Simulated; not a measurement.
Consider this model of amorphous B32N32H4.

```xyz
68
Lattice="8.7908 0.0000 0.0000 0.0000 8.7908 0.0000 0.0000 0.0000 8.7908" Properties=species:S:1:pos:R:3 pbc="T T T"
B      7.7437     5.9251     6.6941
B      4.6552     7.6094     6.5234
B      0.2639     8.2309     7.0834
B      3.8865     2.6806     4.7328
B      2.7044     7.4309     4.6271
B      5.0949     1.2622     6.7553
B      5.1502     2.4072     2.5896
B      3.8963     4.2545     2.4582
B      2.8499     0.8233     0.7722
B      4.8577     1.8434     0.2957
B      5.8758     6.1177     2.0780
B      0.1142     1.6485     6.0905
B      3.8828     3.3544     7.1953
B      7.2524     7.3812     2.4852
B      0.8757     7.6270     2.9259
B      1.9316     7.4897     8.4989
B      1.2678     1.1348     8.4921
B      3.7548     0.6514     5.0465
B      6.4166     8.0418     6.2172
B      1.6345     0.7652     4.2644
B      2.6193     3.4973     0.5307
B      8.5049     5.3495     2.9033
B      5.5058     6.0837     6.5932
B      5.1936     0.0808     1.9728
B      5.8300     0.8123     4.3560
B      1.3352     5.5028     3.9376
B      8.0469     0.1096     4.2170
B      2.0856     5.6395     1.5063
B      3.4365     5.6205     8.2125
B      1.3399     6.2025     6.2332
B      5.6959     4.1545     0.9331
B      8.7406     4.2257     5.4517
N      1.4127     7.3738     7.1413
N      8.3366     8.1818     2.9698
N      4.2766     6.3092     7.2711
N      1.0835     6.1519     2.5562
N      0.2399     5.3428     6.3724
N      1.9168     8.2270     3.6663
N      0.3859     0.8985     7.3382
N      7.7219     7.4792     6.9790
N      4.9749     5.0650     1.8078
N      5.8632     7.5814     2.0772
N      2.5479     4.2843     1.8336
N      0.2172     4.5856     4.0293
N      2.5146     6.3286     0.3481
N      3.2733     4.1835     8.2398
N      2.1070     6.1143     4.9653
N      4.3586     3.2593     3.4005
N      7.3330     5.9185     2.3768
N      2.7830     1.5313     4.5526
N      6.5793     5.2176     6.5435
N      5.5948     1.0773     2.9551
N      4.2665     0.6210     0.9305
N      8.5033     3.0000     6.1504
N      5.4906     8.7455     7.1263
N      1.7422     8.7144     0.4163
N      3.6463     3.6190     5.8413
N      6.7626     8.6758     4.8834
N      5.4554     2.7647     1.1922
N      3.7344     8.0516     5.3672
N      2.1447     2.1055     0.4030
N      4.6329     2.2062     7.6822
N      0.2843     0.9281     4.7938
N      4.9440     1.5628     5.2924
H      6.4691     4.5390     0.1138
H      3.1695     4.4893     5.6291
H      7.3317     7.6077     7.9289
H      8.2940     3.2726     7.1131
```

Method: PBE, scalar-relativistic without spin-orbit coupling (plane waves to 420 eV, PAW). The usual formal charges leave 4 electrons over, so the level spacing at the Fermi energy parts defect or band states and needn't be the band gap.

The cell was made by melting and quenching with the CHGNet potential and then relaxed with DFT. N atoms were pushed apart under 1.9 Å during the dynamics, to hinder bonds among them. The hot cell started wider than the set density and was brought back towards it in steps. It is the lowest in DFT energy of 2 quenches. It is a model cell: composition and starting density were chosen by hand, and all elements were melted together. No dispersion term was used. Its density started from a set value of 1.95 and ended at 1.95 g/cm³. The simulated quench (nominally 870 K/ps over its main leg) is rapid and tends to freeze in more defects than a deposited or slowly cooled glass has. One small periodic cell is one sample of the glass; other quenches scatter about these values. The volume was held where the preparation left it, at a PBE pressure of 2.9 GPa. Stress components on the final sampling reach 5.3 GPa.

Bonds are counted up to B-B 1.97 Å, B-N 1.80 Å, B-H 1.38 Å, N-N 1.70 Å, N-H 1.22 Å, H-H 0.90 Å. Two cations that share two anions don't count as bonded, nor two that share one unless they lie closer than B-B 1.80 Å.

Task: Give the coordination numbers, mean bond lengths and angles.

Result: 
```
Item                                                                                                          Result
--------------------------------  ----------------------------------------------------------------------------------
Mean coordination of B by N                       2.97 (2 with 2, 29 with 3, 1 with 4); 1 B-B and 1 B-H bond besides
Mean coordination of N                                                          3.06 (1 with 2, 28 with 3, 3 with 4)
Mean coordination of H                                                                               1.00 (4 with 1)
Mean B-N bond                                                                   1.470 Å (spread 0.052 Å, 95 counted)
Mean N-H bond                                                                    1.024 Å (spread 0.008 Å, 3 counted)
Mean B-B bond                                                                    1.748 Å (spread 0.000 Å, 1 counted)
Bond angle at B                                                                            mean 118.1°, spread 13.5°
Bond angle at N                                                                            mean 115.0°, spread 17.2°
```

Task: Which atoms depart from the most common coordination of their element?

Result: B2 has 4 (N55 1.53 Å, N60 1.54 Å, N35 1.55 Å, B23 1.75 Å); B4 has 4 (N57 1.47 Å, N48 1.53 Å, N50 1.60 Å, N64 1.64 Å); N36 has 4 (B15 1.53 Å, B28 1.54 Å, B26 1.55 Å, B22 1.62 Å); N40 has 4 (H67 1.04 Å, B3 1.53 Å, B1 1.58 Å, B19 1.61 Å); N51 has 2 (B1 1.37 Å, B23 1.38 Å); N64 has 4 (B25 1.49 Å, B6 1.50 Å, B18 1.52 Å, B4 1.64 Å).

Task: What Bader charges do the atoms carry, from a run on one k-point at (1/4, 1/4, 1/4)?

Result: Means (range): B +2.16 e (+1.68 to +2.25), N -2.18 e (-2.27 to -1.86), H +0.16 e (-0.60 to +0.42).
```json
[
 {"atom": "B1", "charge (e)": "+2.16"},
 {"atom": "B2", "charge (e)": "+1.68"},
 {"atom": "B3", "charge (e)": "+2.21"},
 {"atom": "B4", "charge (e)": "+2.23"},
 {"atom": "B5", "charge (e)": "+2.20"},
 {"atom": "B6", "charge (e)": "+2.23"},
 {"atom": "B7", "charge (e)": "+2.21"},
 {"atom": "B8", "charge (e)": "+2.23"},
 {"atom": "B9", "charge (e)": "+2.19"},
 {"atom": "B10", "charge (e)": "+2.22"},
 {"atom": "B11", "charge (e)": "+2.25"},
 {"atom": "B12", "charge (e)": "+2.24"},
 {"atom": "B13", "charge (e)": "+2.23"},
 {"atom": "B14", "charge (e)": "+2.22"},
 {"atom": "B15", "charge (e)": "+2.19"},
 {"atom": "B16", "charge (e)": "+2.23"},
 {"atom": "B17", "charge (e)": "+2.17"},
 {"atom": "B18", "charge (e)": "+2.17"},
 {"atom": "B19", "charge (e)": "+1.87"},
 {"atom": "B20", "charge (e)": "+2.23"},
 {"atom": "B21", "charge (e)": "+2.21"},
 {"atom": "B22", "charge (e)": "+2.19"},
 {"atom": "B23", "charge (e)": "+1.70"},
 {"atom": "B24", "charge (e)": "+2.23"},
 {"atom": "B25", "charge (e)": "+2.21"},
 {"atom": "B26", "charge (e)": "+2.17"},
 {"atom": "B27", "charge (e)": "+2.22"},
 {"atom": "B28", "charge (e)": "+2.19"},
 {"atom": "B29", "charge (e)": "+2.21"},
 {"atom": "B30", "charge (e)": "+2.20"},
 {"atom": "B31", "charge (e)": "+2.06"},
 {"atom": "B32", "charge (e)": "+2.25"},
 {"atom": "N33", "charge (e)": "-2.21"},
 {"atom": "N34", "charge (e)": "-2.23"},
 {"atom": "N35", "charge (e)": "-2.24"},
 {"atom": "N36", "charge (e)": "-2.22"},
 {"atom": "N37", "charge (e)": "-2.23"},
 {"atom": "N38", "charge (e)": "-2.22"},
 {"atom": "N39", "charge (e)": "-2.21"},
 {"atom": "N40", "charge (e)": "-1.89"},
 {"atom": "N41", "charge (e)": "-2.24"},
 {"atom": "N42", "charge (e)": "-2.22"},
 {"atom": "N43", "charge (e)": "-2.21"},
 {"atom": "N44", "charge (e)": "-2.18"},
 {"atom": "N45", "charge (e)": "-2.21"},
 {"atom": "N46", "charge (e)": "-2.22"},
 {"atom": "N47", "charge (e)": "-2.21"},
 {"atom": "N48", "charge (e)": "-2.19"},
 {"atom": "N49", "charge (e)": "-2.22"},
 {"atom": "N50", "charge (e)": "-2.18"},
 {"atom": "N51", "charge (e)": "-2.11"},
 {"atom": "N52", "charge (e)": "-2.22"},
 {"atom": "N53", "charge (e)": "-2.22"},
 {"atom": "N54", "charge (e)": "-1.86"},
 {"atom": "N55", "charge (e)": "-2.27"},
 {"atom": "N56", "charge (e)": "-2.22"},
 {"atom": "N57", "charge (e)": "-1.88"},
 {"atom": "N58", "charge (e)": "-2.23"},
 {"atom": "N59", "charge (e)": "-2.23"},
 {"atom": "N60", "charge (e)": "-2.20"},
 {"atom": "N61", "charge (e)": "-2.18"},
 {"atom": "N62", "charge (e)": "-2.23"},
 {"atom": "N63", "charge (e)": "-2.21"},
 {"atom": "N64", "charge (e)": "-2.24"},
 {"atom": "H65", "charge (e)": "-0.60"},
 {"atom": "H66", "charge (e)": "+0.40"},
 {"atom": "H67", "charge (e)": "+0.42"},
 {"atom": "H68", "charge (e)": "+0.41"}
]
```
